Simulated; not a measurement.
Consider a periodic stack without vacuum, cubic SrTiO3 (1 1 0) on LaWN3 (1 1 0), 2 anions of the cut taken off so that formal charges cancel (film strained to the substrate, started from cuts of the bulks and a machine-learned relaxation; slabs La8N28W8 and Sr8Ti8O18, which can lie off the formulas): substrate slab La8N28W8, film Sr8Ti8O18, surface cells [[-1, -1], [0, -1]] and [[0, -1], [2, -1]], film strained by +2.3 and +2.4 %, outermost planes N/N and OSrTi/OSrTi as cut, which need not be the usual terminations and can put a slab off its formula. Its start:

```
CELL_PARAMETERS angstrom
      5.69677     0.00000    -0.03686
      5.70776     8.06032     0.09042
     -2.53263    -0.95642    22.74365
ATOMIC_POSITIONS crystal
  La 0.61098 0.25223 0.10997
  La 0.11951 0.75481 0.11082
  La 0.64672 0.77999 0.21824
  La 0.14411 0.29125 0.22278
  La 0.71445 0.28800 0.35352
  La 0.21366 0.78544 0.35128
  La 0.76238 0.79154 0.46703
  La 0.27338 0.29679 0.47123
  N  0.61023 0.02131 0.03623
  N  0.57743 0.55646 0.02674
  N  0.67030 0.76290 0.10600
  N  0.10608 0.04476 0.02626
  N  0.11042 0.48961 0.03116
  N  0.13356 0.26429 0.11067
  N  0.64470 0.52480 0.15993
  N  0.66020 0.01602 0.16778
  N  0.72770 0.26356 0.22103
  N  0.17460 0.51087 0.16311
  N  0.16006 0.98958 0.15409
  N  0.19619 0.76431 0.23044
  N  0.76181 0.03213 0.29740
  N  0.74098 0.51404 0.28760
  N  0.78774 0.76928 0.34728
  N  0.26777 0.01848 0.27921
  N  0.26594 0.49010 0.29020
  N  0.25345 0.26885 0.35807
  N  0.77713 0.54213 0.41521
  N  0.78623 0.01405 0.41782
  N  0.85096 0.27397 0.46874
  N  0.29538 0.51819 0.41515
  N  0.30278 0.99429 0.40869
  N  0.30533 0.77464 0.48384
  N  0.81435 0.06482 0.54202
  N  0.85487 0.52733 0.54078
  N  0.36180 0.02529 0.53788
  N  0.37796 0.49310 0.54091
  W  0.34248 0.02834 0.09614
  W  0.84913 0.52750 0.09175
  W  0.41779 0.52442 0.22529
  W  0.91764 0.02746 0.22681
  W  0.47368 0.03243 0.34930
  W  0.97340 0.53428 0.35000
  W  0.53393 0.53733 0.48039
  W  0.02979 0.04115 0.47821
  Sr 0.87314 0.28929 0.60084
  Sr 0.35094 0.80085 0.59956
  Ti 0.09415 0.55080 0.59680
  Ti 0.63000 0.01721 0.59568
  O  0.88843 0.78381 0.60820
  Sr 0.44421 0.29442 0.72381
  Sr 0.94026 0.79783 0.72644
  Ti 0.68422 0.54771 0.72006
  Ti 0.18094 0.05455 0.72193
  O  0.97640 0.49455 0.66290
  O  0.39820 0.06872 0.66242
  O  0.44749 0.51864 0.66403
  O  0.92074 0.04736 0.66410
  O  0.95457 0.28428 0.73317
  O  0.48227 0.77952 0.71414
  Sr 0.01155 0.29922 0.84437
  Sr 0.50223 0.80278 0.83876
  Ti 0.24853 0.55417 0.84490
  Ti 0.75254 0.06142 0.84531
  O  0.47646 0.56201 0.78489
  O  0.01147 0.01456 0.78354
  O  0.98962 0.55091 0.78504
  O  0.50297 0.02475 0.78549
  O  0.52549 0.28917 0.83509
  O  0.02213 0.78724 0.85397
  Sr 0.56588 0.31481 0.96303
  Sr 0.06106 0.82619 0.96300
  Ti 0.80250 0.56616 0.96718
  Ti 0.37247 0.02186 0.97167
  O  0.08608 0.51549 0.90715
  O  0.51808 0.07933 0.90950
  O  0.59330 0.51253 0.90588
  O  0.02360 0.06415 0.90389
  O  0.58724 0.79332 0.95312
```

The start was prepared with a machine-learned potential, and the result is one local minimum, with the in-plane cell held and forces under 0.04 eV/Å; the film can end far from its bulk form.

Computed with PBE (plane waves to 420 eV, PAW). Scalar-relativistic, without spin–orbit coupling; the runs are not spin-polarised. Its k-point mesh 5×3×1, Fermi–Dirac width 0.05 eV.

### Question
Predict the relaxed interface.

### Answer
| Quantity | Value |
|---|---|
| interface area | 45.9 Å² |
| period | 22.77 Å |
| heights between the nearest atoms of the two slabs at the two interfaces | 1.13 and 1.13 Å |
| N–Sr contacts across the interfaces within 1.22 times the sum of covalent radii | 15, mean 2.91 Å |
| N–Ti contacts across the interfaces within 1.22 times the sum of covalent radii | 8, mean 1.90 Å |
| La–Ti contacts across the interfaces within 1.22 times the sum of covalent radii | 7, mean 3.78 Å |
| La–Sr contacts across the interfaces within 1.22 times the sum of covalent radii | 6, mean 3.93 Å |
